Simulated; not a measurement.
We consider fluorite SrF₂, described by G0W0@PBE (hard PAW, contour deformation).

The cell has the measured lattice parameters. Conventional cell: a = 5.7996 Å, b = 5.7996 Å, c = 5.7996 Å, α = 90.00°, β = 90.00°, γ = 90.00°.

The quasiparticle gap at Γ at a fixed k mesh 4×4×4:

```json
[
 {"response cutoff": "150 eV, 374 empty bands", "value (eV)": "10.238"},
 {"response cutoff": "200 eV, 575 empty bands", "value (eV)": "10.365"},
 {"response cutoff": "250 eV, 804 empty bands", "value (eV)": "10.458"},
 {"response cutoff": "300 eV, 1057 empty bands", "value (eV)": "10.526"}
]
```

Taking the value to converge with the response cutoff E as E^(−3/2), extrapolate from the last two rows.

With y = y∞ + c/w and weights w = 3953 and 5196 for the last two rows, y∞ = (w2 y2 − w1 y1)/(w2 − w1) = (5196 × 10.526 − 3953 × 10.458)/1243 = 10.742 eV, which lies 0.216 beyond the last row. Successive pairs of rows give 10.600, 10.692, 10.742. The limit also hangs on the law assumed, so its last digits aren't firm.

The other settings are not extrapolated, so this is the limit in one setting alone.

The smallest gap on this mesh is indirect, from the valence-band top at X to the conduction-band bottom at Γ: 10.41 eV at the 300 eV response cutoff, not extrapolated.

Spin–orbit coupling is not included.

The program is an electronic-structure code.
